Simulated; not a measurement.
The parent structure is ZrO2 (space group P4_2/nmc, No. 137; a = 3.584 Å, c = 5.179 Å).

The change: cell and atoms relaxed at a pressure of 15 GPa.

Levels (PAW, earlier PAW set): PBEsol (420 eV, spin-orbit coupling left out); r2SCAN (500 eV, no spin-orbit coupling); HSE06 (420 eV, spin-orbit coupling left out); PBEsol+SOC (420 eV, spin-orbit coupling included).

One geometry, relaxed with PBEsol, under each level:

```tsv
level	band gap	lowest conduction level above the VBM at special points	electron mass	pressure
PBEsol	3.95 eV	Γ 3.95 eV; X 4.43 eV; R 4.62 eV; Z 4.62 eV	2.0 mₑ along c, 0.53 mₑ across (at Γ)	15.00 GPa
r2SCAN	4.58 eV	Γ 4.58 eV; X 5.01 eV; R 5.20 eV; Z 5.24 eV	–	19.76 GPa
HSE06	?	?	–	–
PBEsol+SOC	3.95 eV	Γ 3.95 eV; X 4.43 eV; R 4.61 eV; Z 4.62 eV	2.0 mₑ along c, 0.53 mₑ across (at Γ)	14.99 GPa
```

Problem. Give the withheld HSE06 results.

Solution. 
- HSE06, band gap: 5.69 eV
- HSE06, lowest conduction level above the VBM at special points: Γ 5.69 eV; X 6.16 eV; R 6.39 eV

Single points use the geometry relaxed with PBEsol. Their cutoffs differ, which shifts pressures a little. HSE06 was sampled on its mesh, a few special points and the semilocal edge points, so its gap is an upper bound. Differences between runs with and without spin-orbit coupling are approximate. Load acts through the strain it causes; cell and atoms are relaxed under it. Effective masses come from finite differences of ±0.01 Å⁻¹. No phonon test of stability was made. Competing high-pressure phases were not computed. This is not the structure that ZrO2 has at room temperature and ambient pressure.
